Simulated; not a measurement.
Results of r²SCAN0 (plane waves, PAW) for rock-salt ZnO (high-pressure phase).

Run with plane-wave cutoff 520 eV, 10×10×10 k mesh, Fermi–Dirac smearing 0.01 eV, scalar-relativistic PAW data made under PBE.

Equation-of-state points:

```json
[
 {"V (Å³/atom)": "9.027", "E − E_lowest (meV/atom)": "18.39", "P (GPa)": "12.44"},
 {"V (Å³/atom)": "9.265", "E − E_lowest (meV/atom)": "4.78", "P (GPa)": "6.06"},
 {"V (Å³/atom)": "9.502", "E − E_lowest (meV/atom)": "0.00", "P (GPa)": "0.49"},
 {"V (Å³/atom)": "9.741", "E − E_lowest (meV/atom)": "2.98", "P (GPa)": "-4.40"},
 {"V (Å³/atom)": "9.978", "E − E_lowest (meV/atom)": "12.68", "P (GPa)": "-8.64"}
]
```

Problem. Estimate the bulk modulus from the pressures at 9.265 and 9.741 Å³/atom, and compare it with a fit to all energies.

Solution. B = −V dP/dV. Between V = 9.265 and 9.741 Å³/atom, dP/dV = (-4.40 − (6.06))/(9.741 − 9.265) = -22.0 GPa per Å³/atom; at the midpoint 9.503 Å³/atom this gives B ≈ 209 GPa. The third-order Birch–Murnaghan fit gives V0 = 9.525 Å³/atom, B0 = 206 GPa, B′ = 4.3, which lies 1 % below that estimate.

Note: the relaxation could not lower the start's symmetry, so the cell can be a saddle point above a distorted one.
